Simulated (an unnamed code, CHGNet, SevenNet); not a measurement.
## Lattice parameter c of HgTe (P3₁21, No. 152, 6 atoms in the cell; start mp-358; cinnabar type, which HgTe takes under pressure, relaxed here at zero pressure; the ambient phase is zincblende) at several levels of theory

No measured value is used here.

```json
[
 {"level (code)": "CHGNet-r²SCAN", "value (Å)": "11.837"},
 {"level (code)": "SevenNet-0", "value (Å)": "10.712"},
 {"level (code)": "SevenNet-l3i5", "value (Å)": "10.459"},
 {"level (code)": "LDA (unnamed code)", "value (Å)": "10.056"},
 {"level (code)": "PBE (unnamed code)", "value (Å)": "10.395"},
 {"level (code)": "PBEsol (unnamed code)", "value (Å)": "10.152"},
 {"level (code)": "PBE-D3(BJ) (unnamed code)", "value (Å)": "10.252"},
 {"level (code)": "PBE-D4 (unnamed code)", "value (Å)": "10.245"}
]
```

Density-functional levels without +SOC have no spin–orbit coupling. CHGNet-r²SCAN: the cell has another shape than the first-principles one, perhaps another minimum in the same group. CHGNet-r²SCAN, SevenNet-0, SevenNet-l3i5, LDA, PBE, PBEsol, PBE-D3(BJ), PBE-D4: the relaxation could not lower the start's symmetry, so the cell can be a saddle point above a distorted one. The unnamed code's density-functional and Hartree–Fock values are scalar-relativistic unless marked +SOC, with PAW data made under PBE.

Machine-learned potentials (CHGNet-r²SCAN, SevenNet-0, SevenNet-l3i5) are trained on DFT data: a solid inside that data is no test of them.

A start named mp-… is a Materials Project structure, which need not be a measured phase.

The unnamed code is a quantum-chemistry and plane-wave program.
